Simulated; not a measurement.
Consider the following.

```yaml
crystal:
  lattice:
    - [3.21565, 0.00000, 0.00000]
    - [-1.60782, 2.78483, 0.00000]
    - [0.00000, 0.00000, 25.30989]
  atoms:
    - { symbol: Mo, position: [0.66667, 0.33333, 0.62311] }
    - { symbol: Mo, position: [0.66667, 0.33333, 0.13644] }
    - { symbol: Mo, position: [0.33333, 0.66667, 0.86725] }
    - { symbol: Mo, position: [0.33333, 0.66667, 0.37901] }
    - { symbol: S, position: [0.66667, 0.33333, 0.92818] }
    - { symbol: S, position: [0.66667, 0.33333, 0.43992] }
    - { symbol: S, position: [0.33333, 0.66667, 0.68403] }
    - { symbol: S, position: [0.33333, 0.66667, 0.19623] }
    - { symbol: S, position: [0.33333, 0.66667, 0.56214] }
    - { symbol: Te, position: [0.33333, 0.66667, 0.05937] }
    - { symbol: S, position: [0.66667, 0.33333, 0.80628] }
    - { symbol: S, position: [0.66667, 0.33333, 0.31804] }
```

No spin polarisation.

All numbers come from r2SCAN+rVV10, spin-orbit coupling left out, earlier PAW set. Settings: 12×12×2 k-points, 0.05 eV Fermi–Dirac smearing.

### Question
What is the computed valence-band top at Γ (three highest levels, from the VBM)?

### Answer
0.00, -0.46, -0.78 eV.

### Question
What band gap does the calculation give?

### Answer
0.13 eV.

### Question
Estimate the gap character (in this cell's own zone, which can be folded).

### Answer
Indirect, Γ → K.

These are small ordered cells, not random alloys; other orderings at the same x differ. With Te present, leaving out spin-orbit coupling can change the band edges. Whether these cells are dynamically stable was not tested. The cell was made from MoTe2 by this change: x(S) = 0.875, 12 atoms, P3m1. A zero or small gap of Mo4TeS7 can be the functional's error rather than a property of the material.
